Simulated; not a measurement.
Subject: the energy of the planar defects of cell A: its excess over the perfect crystal divided by two times its cross-section, so a mean of the two. Reaction: 80 MgO (rock salt) → cell A.

Cell A: a periodic cell of MgO (rock salt, Fm-3m) with two planar defects parallel to (210), composition Mg80O80, 40.5 Å² in cross-section and 40.1 Å long, its in-plane vectors held at the host's; spin state with PBE: run without spin, k-point mesh 2×4×1.
```
CELL_PARAMETERS angstrom
      9.51304     0.00000     0.00000
      0.00000     4.25436     0.00000
      0.00000     0.00000    40.08015
ATOMIC_POSITIONS crystal
  Mg 0.69892 0.00000 0.02707
  Mg 0.52236 0.50000 0.00088
  O  0.51815 0.00000 0.00089
  O  0.70264 0.50000 0.02601
  Mg 0.89996 0.50000 0.04524
  O  0.90043 0.00000 0.04558
  Mg 0.02236 0.00000 0.00088
  Mg 0.10115 0.00000 0.07220
  Mg 0.19892 0.50000 0.02707
  O  0.20264 0.00000 0.02601
  O  0.01815 0.50000 0.00089
  O  0.09964 0.50000 0.07247
  Mg 0.39996 0.00000 0.04524
  Mg 0.49937 0.00000 0.11903
  Mg 0.30088 0.50000 0.09567
  Mg 0.60115 0.50000 0.07220
  O  0.30117 0.00000 0.09549
  O  0.59964 0.00000 0.07247
  O  0.40043 0.50000 0.04558
  O  0.49961 0.50000 0.11900
  Mg 0.80088 0.00000 0.09567
  Mg 0.90001 0.00000 0.16672
  Mg 0.70037 0.50000 0.14294
  O  0.70014 0.00000 0.14301
  O  0.80117 0.50000 0.09549
  O  0.90015 0.50000 0.16670
  Mg 0.99937 0.50000 0.11903
  O  0.99961 0.00000 0.11900
  Mg 0.20037 0.00000 0.14294
  Mg 0.30002 0.00000 0.21414
  Mg 0.10003 0.50000 0.19037
  Mg 0.40001 0.50000 0.16672
  O  0.09998 0.00000 0.19036
  O  0.40015 0.00000 0.16670
  O  0.20014 0.50000 0.14301
  O  0.29999 0.50000 0.21416
  Mg 0.60003 0.00000 0.19037
  Mg 0.69997 0.00000 0.26164
  Mg 0.49998 0.50000 0.23787
  Mg 0.80002 0.50000 0.21414
  O  0.50001 0.00000 0.23785
  O  0.79999 0.00000 0.21416
  O  0.59998 0.50000 0.19036
  O  0.70002 0.50000 0.26165
  Mg 0.89999 0.50000 0.28529
  O  0.89985 0.00000 0.28531
  Mg 0.99998 0.00000 0.23787
  Mg 0.09963 0.00000 0.30907
  Mg 0.19997 0.50000 0.26164
  O  0.20002 0.00000 0.26165
  O  0.00001 0.50000 0.23785
  O  0.09986 0.50000 0.30900
  Mg 0.39999 0.00000 0.28529
  Mg 0.49912 0.00000 0.35634
  Mg 0.30063 0.50000 0.33298
  Mg 0.59963 0.50000 0.30907
  O  0.30039 0.00000 0.33301
  O  0.59986 0.00000 0.30900
  O  0.39985 0.50000 0.28531
  O  0.49883 0.50000 0.35651
  Mg 0.80063 0.00000 0.33298
  Mg 0.90004 0.00000 0.40677
  Mg 0.69885 0.50000 0.37981
  O  0.70036 0.00000 0.37954
  O  0.80039 0.50000 0.33301
  O  0.89957 0.50000 0.40642
  Mg 0.99912 0.50000 0.35634
  O  0.99883 0.00000 0.35651
  Mg 0.19885 0.00000 0.37981
  Mg 0.27764 0.00000 0.45113
  Mg 0.10108 0.50000 0.42494
  Mg 0.40004 0.50000 0.40677
  O  0.09736 0.00000 0.42600
  O  0.39957 0.00000 0.40642
  O  0.20036 0.50000 0.37954
  O  0.28185 0.50000 0.45111
  Mg 0.60108 0.00000 0.42494
  Mg 0.77764 0.50000 0.45113
  O  0.78185 0.00000 0.45111
  O  0.59736 0.50000 0.42600
  Mg 0.69892 0.50000 0.92494
  Mg 0.52236 0.00000 0.95113
  O  0.51815 0.50000 0.95111
  O  0.70264 0.00000 0.92600
  Mg 0.89996 0.00000 0.90677
  O  0.90043 0.50000 0.90642
  Mg 0.02236 0.50000 0.95113
  Mg 0.10115 0.50000 0.87981
  Mg 0.19892 0.00000 0.92494
  O  0.20264 0.50000 0.92600
  O  0.01815 0.00000 0.95111
  O  0.09964 0.00000 0.87954
  Mg 0.39996 0.50000 0.90677
  Mg 0.49937 0.50000 0.83298
  Mg 0.30088 0.00000 0.85634
  Mg 0.60115 0.00000 0.87981
  O  0.30117 0.50000 0.85651
  O  0.59964 0.50000 0.87954
  O  0.40043 0.00000 0.90642
  O  0.49961 0.00000 0.83301
  Mg 0.80088 0.50000 0.85634
  Mg 0.90001 0.50000 0.78529
  Mg 0.70037 0.00000 0.80907
  O  0.70014 0.50000 0.80900
  O  0.80117 0.00000 0.85651
  O  0.90015 0.00000 0.78531
  Mg 0.99937 0.00000 0.83298
  O  0.99961 0.50000 0.83301
  Mg 0.20037 0.50000 0.80907
  Mg 0.30002 0.50000 0.73787
  Mg 0.10003 0.00000 0.76164
  Mg 0.40001 0.00000 0.78529
  O  0.09998 0.50000 0.76165
  O  0.40015 0.50000 0.78531
  O  0.20014 0.00000 0.80900
  O  0.29999 0.00000 0.73785
  Mg 0.60003 0.50000 0.76164
  Mg 0.69997 0.50000 0.69037
  Mg 0.49998 0.00000 0.71414
  Mg 0.80002 0.00000 0.73787
  O  0.50001 0.50000 0.71416
  O  0.79999 0.50000 0.73785
  O  0.59998 0.00000 0.76165
  O  0.70002 0.00000 0.69036
  Mg 0.89999 0.00000 0.66672
  O  0.89985 0.50000 0.66670
  Mg 0.99998 0.50000 0.71414
  Mg 0.09963 0.50000 0.64294
  Mg 0.19997 0.00000 0.69037
  O  0.20002 0.50000 0.69036
  O  0.00001 0.00000 0.71416
  O  0.09986 0.00000 0.64301
  Mg 0.39999 0.50000 0.66672
  Mg 0.49912 0.50000 0.59567
  Mg 0.30063 0.00000 0.61903
  Mg 0.59963 0.00000 0.64294
  O  0.30039 0.50000 0.61900
  O  0.59986 0.50000 0.64301
  O  0.39985 0.00000 0.66670
  O  0.49883 0.00000 0.59549
  Mg 0.80063 0.50000 0.61903
  Mg 0.90004 0.50000 0.54524
  Mg 0.69885 0.00000 0.57220
  O  0.70036 0.50000 0.57247
  O  0.80039 0.00000 0.61900
  O  0.89957 0.00000 0.54558
  Mg 0.99912 0.00000 0.59567
  O  0.99883 0.50000 0.59549
  Mg 0.19885 0.50000 0.57220
  Mg 0.27764 0.50000 0.50088
  Mg 0.10108 0.00000 0.52707
  Mg 0.40004 0.00000 0.54524
  O  0.09736 0.50000 0.52601
  O  0.39957 0.50000 0.54558
  O  0.20036 0.00000 0.57247
  O  0.28185 0.00000 0.50089
  Mg 0.60108 0.50000 0.52707
  Mg 0.77764 0.00000 0.50088
  O  0.78185 0.50000 0.50089
  O  0.59736 0.00000 0.52601
```

Reference: MgO (rock salt, Fm-3m), 4 atoms in the cell, the relaxed perfect crystal repeated, atoms not moved again, k-point mesh 2×4×18 on the run's own vectors.

Computed with an electronic-structure code (plane waves, PAW), its PAW set soft_1, cutoff 420 eV, 500 eV for r2SCAN. The structures are at rest with PBE, within the held lattices; other levels are single points on them. Neutral cells; Fermi-Dirac smearing of at most 0.05 eV in the solids, energies taken to zero width. The lattices are those relaxed with PBE, so at other levels the solids can be strained, which adds to the spread. Larger cells are relaxed from a start prepared with the learned potential CHGNet, on a coarser mesh till forces fall under 0.03 eV/Å, which some starts already meet. A dispersion term (D3(BJ), or D4 for r2SCAN) was computed beside these levels and is taken off wherever the name lacks it. No zero-point or thermal terms. The structures are the rest points that the relaxations reached, not proven lowest. No correction for cell size. The meshes may leave some tens of mJ/m² unsettled. Cell A has symmetry Cmce within 0.02 Å and got no random move, so less symmetric positions, which may lie lower, weren't tried. Values are rounded to 10 mJ/m².

### Question
What is the computed value (r2SCAN)?

### Answer
1520 mJ/m², for 80 MgO (rock salt) → cell A.

### Question
How does the value move with the functional?

### Answer
```tsv
Level	value (mJ/m²)	less r2SCAN
PBE	1260	-260
```

The levels shown span 260 mJ/m², from PBE (1260) to r2SCAN (1520).

The program is a quantum-chemistry and plane-wave code.
